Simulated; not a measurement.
A structure of germanene on germanene (facing Ge atop Ge, held by symmetry; germanene a predicted or substrate-bound sheet, here free) off equilibrium:

```
CELL_PARAMETERS angstrom
      4.02076     0.00000     0.00000
     -2.01038     3.48208     0.00000
      0.00000     0.00000    22.91000
ATOMIC_POSITIONS crystal
  Ge 0.33333 0.66667 0.39284
  Ge 0.66667 0.33333 0.42252
  Ge 0.66667 0.33333 0.57748
  Ge 0.00000 0.00000 0.60716
```

Level of theory: PBE+D3(BJ) (plane waves to 420 eV, PAW). No spin–orbit coupling. Its k-point mesh 12×12×1, Fermi–Dirac width 0.05 eV. A dipole correction is on.

**Question.** What forces act on the atoms (eV/Å, in the order given)?

**Answer.** 
```
atom     Fx     Fy      Fz
----  -----  -----  ------
Ge1   0.000  0.000  -0.017
Ge2   0.000  0.000   0.410
Ge3   0.000  0.000  -0.410
Ge4   0.000  0.000   0.017
```
